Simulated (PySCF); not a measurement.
PySCF 2.14.0, MP2 (frozen core)/cc-pvdz: Ga2(mu-NMe2)2(H)4 (C[N](C)[GaH2].C[N](C)[GaH2]), 24 atoms. The geometry is a generated start, not checked to be a minimum at this level.

```
Quantity                                               Value
-------------------------------  ---------------------------
task                                                     mp2
basis                                                cc-pvdz
two-electron scheme              exact four-centre integrals
frozen core                                             true
mf.init_guess                                minao (default)
mf.DIIS                                      CDIIS (default)
mf.diis_space                                    8 (default)
mf.conv_tol                                  1e-09 (default)
basis functions (reference run)                          218
```

On 4 threads, 1 BLAS thread. Build: conda-forge: OpenMP (GNU), OpenBLAS with its own threads, libcint, Libxc. Single runs; times are not shown.

Values of mol.max_memory tried: 8000 MB, 4000 MB, 2000 MB, 1000 MB, 500 MB, 300 MB, 200 MB.

How low can the memory setting go, and what changes on the way?

It runs down to 200 MB, the lowest tried, with the same result. At 8000 MB: SCF integrals in memory, transformation in memory. From 2000 MB down: direct SCF, transformation through a file.

```tsv
mol.max_memory	path	peak memory
8000 MB	SCF integrals in memory, transformation in memory	3.0 GiB
4000 MB	SCF integrals in memory, transformation in memory	3.0 GiB
2000 MB	direct SCF, transformation through a file	1.8 GiB
1000 MB	direct SCF, transformation through a file	1.8 GiB
500 MB	direct SCF, transformation through a file	1.8 GiB
300 MB	direct SCF, transformation through a file	1.7 GiB
200 MB	direct SCF, transformation through a file	1.8 GiB
```

Peak memory is the kernel's count for the largest process, libraries included and scratch files not. The peak passes the setting at 1000 MB, 500 MB, 300 MB, 200 MB: it is no hard cap. MP2's transformation through a file may take 2000 MB even at lower settings.
